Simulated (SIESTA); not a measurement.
Input and output of a self-consistent single point for Rb₂Te (Fm-3m, 3 atoms in the cell) (SIESTA).

Level of theory: GGA PBEsol, numerical atomic orbitals DZP, PseudoDojo PBEsol standard norm-conserving potentials (rewritten from UPF to PSML) (SIESTA).

```
CELL_PARAMETERS angstrom
      0.00000     4.28111     4.28111
      4.28111     0.00000     4.28111
      4.28111     4.28111     0.00000
ATOMIC_POSITIONS crystal
  Rb 0.25000 0.25000 0.25000
  Rb 0.75000 0.75000 0.75000
  Te 0.00000 0.00000 0.00000
```

Reference input (self-consistent single point, DFT, LDA PW92, numerical atomic orbitals DZP, PseudoDojo LDA standard norm-conserving potentials (rewritten from UPF to PSML)): XC.functional = LDA; XC.authors = PW92; potentials = PseudoDojo LDA standard; PAO.BasisSize = DZP; PAO.EnergyShift = 0.01 Ry; MeshCutoff = 400 Ry; kgrid.MonkhorstPack = 6 6 6; OccupationFunction = FD; ElectronicTemperature = 232.09 K; MaxSCFIterations = 150; SCF.Mixer.Method = Pulay; SCF.Mixer.Weight = 0.2. This run's input differs from it in these lines:

```diff
@@ -1,2 +1,2 @@
-# files in the folder: Rb.psml Te.psml (PseudoDojo LDA standard)
+# files in the folder: Rb.psml Te.psml (PseudoDojo PBEsol standard)
 SystemName  Rb2Te
@@ -23,4 +23,4 @@
 
-XC.functional                LDA
-XC.authors                   PW92
+XC.functional                GGA
+XC.authors                   PBEsol
 PAO.BasisSize                DZP
```

Output (repeated stretches shortened):

```
        iscf     Eharris(eV)        E_KS(eV)     FreeEng(eV)     dDmax    Ef(eV) dHmax(eV)
   scf:    1    -4319.086077    -4317.648006    -4317.648006  0.496715 -4.881372  2.810191
   scf:    2    -4318.328870    -4318.012054    -4318.012054  0.038367 -4.572128  1.743251
   scf:    3    -4318.333009    -4318.214751    -4318.214751  0.041703 -4.355072  0.765773
   scf:    4    -4318.232415    -4318.225971    -4318.225971  0.037791 -3.606795  0.340189
   scf:    5    -4318.227845    -4318.226937    -4318.226937  0.001577 -3.578550  0.266839
   scf:    6    -4318.229347    -4318.228719    -4318.228719  0.009062 -4.211877  0.020419
   scf:    7    -4318.228626    -4318.228677    -4318.228677  0.001521 -4.200984  0.045226
   scf:    8    -4318.228760    -4318.228733    -4318.228733  0.001430 -4.217409  0.000170
   scf:    9    -4318.228733    -4318.228733    -4318.228733  0.000055 -4.217841  0.000695
SCF Convergence by DM+H criterion
max |DM_out - DM_in|         :     0.0000548235
max |H_out - H_in|      (eV) :     0.0006951470
SCF cycle converged after 9 iterations

Using DM_out to compute the final energy and forces

siesta: E_KS(eV) =            -4318.2287

siesta: E_KS - E_eggbox =     -4318.2287

siesta: Atomic forces (eV/Ang):
     1   -0.000016   -0.000016   -0.000016
     2    0.000016    0.000016    0.000016
     3    0.000000    0.000000    0.000000
   Tot   -0.000000   -0.000000   -0.000000
   Max    0.000016
   Res    0.000013    sqrt( Sum f_i^2 / 3N )
   Max    0.000016    constrained

Stress tensor Voigt[x,y,z,yz,xz,xy] (kbar):        6.48        6.48        6.48       -0.08       -0.08       -0.08
(Free)E + p*V (eV/cell)    -4318.8636
Target enthalpy (eV/cell)    -4318.2287

   [... lines left out ...]
siesta: FreeEng =     -4318.228733
   [... lines left out ...]
siesta:     0.004046   -0.000053   -0.000053
siesta:    -0.000053    0.004046   -0.000053
siesta:    -0.000053   -0.000053    0.004046

siesta: Cell volume =        156.926986 Ang**3

siesta: Pressure (static):
siesta:                Solid            Molecule  Units
siesta:          -0.00004406         -0.00004407  Ry/Bohr**3
siesta:          -0.00404565         -0.00404608  eV/Ang**3
siesta:          -6.48184638         -6.48252776  kBar
```

The run converged in 9 iterations. Against the reference run the pressure goes from -1.28 to -0.65 GPa and the gap on the mesh goes from 1.407 to 1.588 eV.

The starting cell comes from a database of computed structures (which also holds hypothetical and non-ambient phases and stackings), without a prior relaxation at this level. Spin-orbit coupling is off. Values carry the incompleteness of an atom-centred basis. The basis of the alkali or alkaline-earth atoms may lack their empty d shell, which can raise the gap.
